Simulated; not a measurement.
# Energy of PtGe2 (space group No. 140) less that of PtGe2 (space group No. 58), by level of theory

The No. 140 crystal is hypothetical: PtGe2 placed in the Al2Cu structure type. No measured value is used here.

```tsv
level (code)	value (meV/atom)
PBE	165
PBEsol	158
PBE-D3(BJ)	149
```

Density-functional levels without +SOC have no spin–orbit coupling. Each level is taken at its own relaxed cell. The program's density-functional and Hartree–Fock values are scalar-relativistic unless marked +SOC, with PAW data made under PBE.

The program is a code for electronic structure.
